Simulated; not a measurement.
Starting geometry of a relaxation of a model of amorphous Si24O47Cl2, as a machine-learned potential (CHGNet) left it. It is a model cell: composition and starting density were chosen by hand, and all elements were melted together.

```xyz
73
Lattice="10.4074 0.0000 0.0000 0.0000 10.4074 0.0000 0.0000 0.0000 10.4074" Properties=species:S:1:pos:R:3 pbc="T T T"
Si     3.1886     8.1128     2.4621
Si     0.5490     6.5943     8.2069
Si     5.1702     9.4108     4.2963
Si     9.2687     3.3466     4.6168
Si     6.2855     3.3944     4.1176
Si     1.7210     0.4062     1.5815
Si     7.2230     0.9400     2.8583
Si     3.5088     0.3836     6.3367
Si     8.2974     5.5053     7.5104
Si     0.6011     9.6084     6.9982
Si     7.7361     5.8078     4.6787
Si     2.8656     4.6069     8.1355
Si     3.3169     3.2753     5.3820
Si     2.4797     2.8770     0.1819
Si     6.4593    10.1194     6.7688
Si     1.3869     2.9657     2.9430
Si     7.9645     3.1805     9.1580
Si     9.0686     0.7336     5.3547
Si     7.8932     7.3724     2.1354
Si     8.9992     5.7342    10.1765
Si     9.0515     9.9761     1.1461
Si     5.2290     6.9702     0.5938
Si     8.6265     0.0503     8.7350
Si     5.1251     4.0917    10.0411
O      2.9875     4.3717     6.5302
O      2.2019     9.9929     6.9431
O      4.4526     8.1924     3.5053
O     10.0974     0.1004     8.0138
O      6.0883    10.2456     3.2464
O      8.5922     6.1671     1.2750
O      7.8735     7.1103     3.7431
O      5.5373     5.3765     0.5406
O      0.5488     8.0739     7.5318
O      2.2139     1.2596     0.2616
O      4.4024     4.6606     8.6860
O     10.1635     9.9170     5.5912
O      0.0087     6.4646     9.7649
O      6.4125     7.6289     1.4957
O      1.7690     1.3725     2.8981
O      3.7513     7.1846     1.2526
O      7.9449     6.2024     8.9696
O      8.7953     8.7035     2.0933
O      7.6507     0.6887     6.1743
O      7.6685     2.9863     4.8750
O      6.4131     2.3854     2.8236
O      9.1656     4.9805     4.7166
O      9.8642     2.1730     5.6287
O      8.3601     1.6215     9.0641
O      4.8889     3.2043     4.9190
O      0.1758     0.0120     1.3627
O      8.9903     4.0786    10.1055
O      2.3598     3.5968     4.0978
O      6.5017     5.0017     3.9219
O     10.2045     3.1878     3.2671
O      7.8897     0.7119     1.3946
O      7.9771     3.9014     7.6760
O      7.4354     6.1251     6.2644
O      3.8933    10.2649     4.8446
O      6.1054     9.0086     5.5979
O      1.6702     3.5789     1.4390
O      2.0968     3.4895     9.1033
O      2.0646     6.0184     8.2335
O      8.8445     9.5099    10.0277
O      2.7068     9.5443     1.8453
O      4.0742     3.1366     0.4281
O      6.4477     3.2223     9.7405
O      2.9748     1.8940     6.1595
O      7.3132     9.6777     8.0887
O      4.9664     0.3378     7.1633
O      8.5679     0.7287     3.7933
O      9.9190     5.6970     7.3042
Cl     1.6110     7.2566     3.4145
Cl     5.0698     7.8424     9.1673
```

These are PBE, scalar-relativistic without spin-orbit coupling (plane waves to 420 eV, PAW) values and carry that method's errors. Sampling: the zone centre alone; Fermi-Dirac width 0.02 eV; no spin polarisation. The cell may change its shape at fixed volume.

Cut-offs for bonds: Si-Si 2.60 Å, Si-O 1.90 Å, Si-Cl 2.56 Å, O-O 1.58 Å, O-Cl 2.02 Å, Cl-Cl 2.45 Å. Two cations that share two anions don't count as bonded, nor two that share one unless they lie closer than Si-Si 2.38 Å.

Q: What does the relaxation do?

A: The energy falls by 16 meV/atom in 11 steps, and the largest force component goes from 0.27 to 0.018 eV/Å. The calculation finished and met its thresholds. Stress components of up to 0.5 GPa stay. Mean coordination at one set of cut-offs (metal atoms count anions alone where O, N, F or Cl are present): Si 4.00 to 4.00, O 2.00 to 2.00. Each Cl stays bonded to a single Si.

Q: Which 12 atoms move most, and how (Å, apart from the cell's own change and a common shift)?

A: 
| atom | dx | dy | dz |
|---|---|---|---|
| Cl73 | -0.46 | 0.06 | 0.10 |
| O63 | 0.28 | 0.20 | 0.09 |
| O50 | 0.03 | 0.04 | 0.33 |
| Cl72 | -0.02 | 0.23 | 0.24 |
| O57 | -0.19 | -0.15 | -0.21 |
| O40 | -0.10 | 0.03 | 0.29 |
| O31 | 0.01 | -0.23 | -0.19 |
| O64 | 0.18 | 0.11 | 0.20 |
| O27 | 0.17 | -0.03 | 0.22 |
| O67 | -0.19 | -0.08 | -0.18 |
| O66 | 0.15 | 0.15 | 0.17 |
| O68 | 0.07 | 0.20 | 0.16 |
